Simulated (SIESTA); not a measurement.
Band structure of As (P-1, 2 atoms in the cell).

```yaml
crystal:
  lattice:
    - [1.87741, 1.08392, 3.70434]
    - [-1.87741, 1.08392, 3.70434]
    - [0.00000, -2.16785, 3.70434]
  atoms:
    - { symbol: As, position: [0.21578, 0.22546, 0.22706] }
    - { symbol: As, position: [0.78422, 0.77454, 0.77294] }
```

Method of the run: GGA PBE, numerical atomic orbitals DZP, PseudoDojo PBE standard norm-conserving potentials (rewritten from UPF to PSML) in SIESTA.

Settings: XC.functional = GGA; XC.authors = PBE; potentials = PseudoDojo PBE standard; PAO.BasisSize = DZP; PAO.EnergyShift = 0.01 Ry; MeshCutoff = 300 Ry; kgrid.MonkhorstPack = 7 7 7; OccupationFunction = FD; ElectronicTemperature = 1160.45 K; MaxSCFIterations = 150; SCF.Mixer.Method = Pulay; SCF.Mixer.Weight = 0.1; SCF.Mixer.History = 8; SCF.DM.Tolerance = 1.0E-04.

The starting cell comes from a database of computed structures (which also holds hypothetical and non-ambient phases and stackings), without a prior relaxation at this level. Its atoms were displaced at random from the sites of space group no. 166. Values carry the incompleteness of an atom-centred basis.

Levels in eV from the Fermi level, bands 12 to 17:
```csv
point,12,13,14,15,16,17
Γ,-6.25,-2.53,-2.20,-1.92,1.24,2.51
L,-10.88,-3.24,-3.20,-0.52,-0.39,0.51
B1,-10.92,-5.92,-5.06,-1.65,1.29,5.19
B,-10.74,-5.94,-5.07,-1.74,1.44,4.95
Z,-9.60,-2.06,-1.70,-0.79,0.96,1.32
X,-11.14,-6.14,-3.52,-3.45,2.79,3.29
Q,-11.18,-6.14,-3.50,-3.47,2.79,3.27
F,-10.27,-5.60,-4.15,-4.08,1.71,5.13
P1,-10.38,-5.89,-3.81,-2.94,2.04,3.92
P,-10.07,-5.94,-3.91,-2.93,1.86,3.96
```

Bands cross the Fermi level along this path, so the cell is metallic at this level.

Higher empty bands are left out: an atom-centred basis made for the valence describes them poorly.
